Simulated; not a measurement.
# Response to strain in MgB2

Consider MgB$_{2}$ (space group P6/mmm, No. 191; a = 3.0753 Å, c = 3.5248 Å; relaxed with 0.1 eV smearing). Axes: x lies along a and z along c of the hexagonal cell.

Strains are applied to the cell and any free atomic positions relax.

Method: PBE, no spin-orbit coupling.

Notes on the quantities. pressure: mean of the normal stresses, compression positive; energy relative to the base: free energy F.

```json
[
 {"variant": "base", "pressure": "0.0 GPa", "energy relative to the base": "0 meV/atom", "volume per atom": "9.62 Å³"},
 {"variant": "uniaxial strain ε_zz = −3.00 %", "pressure": "3.6 GPa", "energy relative to the base": "+7.4 meV/atom", "volume per atom": "9.33 Å³"},
 {"variant": "uniaxial strain ε_zz = −1.50 %", "pressure": "1.7 GPa", "energy relative to the base": "+1.8 meV/atom", "volume per atom": "9.48 Å³"},
 {"variant": "uniaxial strain ε_zz = −1.00 %", "pressure": "1.1 GPa", "energy relative to the base": "+0.8 meV/atom", "volume per atom": "9.53 Å³"},
 {"variant": "uniaxial strain ε_zz = −0.50 %", "pressure": "0.6 GPa", "energy relative to the base": "+0.2 meV/atom", "volume per atom": "9.58 Å³"},
 {"variant": "uniaxial strain ε_zz = +0.50 %", "pressure": "-0.5 GPa", "energy relative to the base": "+0.2 meV/atom", "volume per atom": "9.67 Å³"},
 {"variant": "uniaxial strain ε_zz = +1.00 %", "pressure": "-1.1 GPa", "energy relative to the base": "+0.8 meV/atom", "volume per atom": "9.72 Å³"},
 {"variant": "uniaxial strain ε_zz = +1.50 %", "pressure": "-1.6 GPa", "energy relative to the base": "+1.8 meV/atom", "volume per atom": "9.77 Å³"},
 {"variant": "uniaxial strain ε_zz = +2.00 %", "pressure": "?", "energy relative to the base": "+3.1 meV/atom", "volume per atom": "9.82 Å³"},
 {"variant": "uniaxial strain ε_zz = +2.50 %", "pressure": "?", "energy relative to the base": "+4.9 meV/atom", "volume per atom": "9.86 Å³"}
]
```

Task: Complete the table.

Result: 
- uniaxial strain ε_zz = +2.00 %, pressure: -2.1 GPa
- uniaxial strain ε_zz = +2.50 %, pressure: -2.6 GPa

No phonon test of stability was made. The final runs are not spin-polarised.
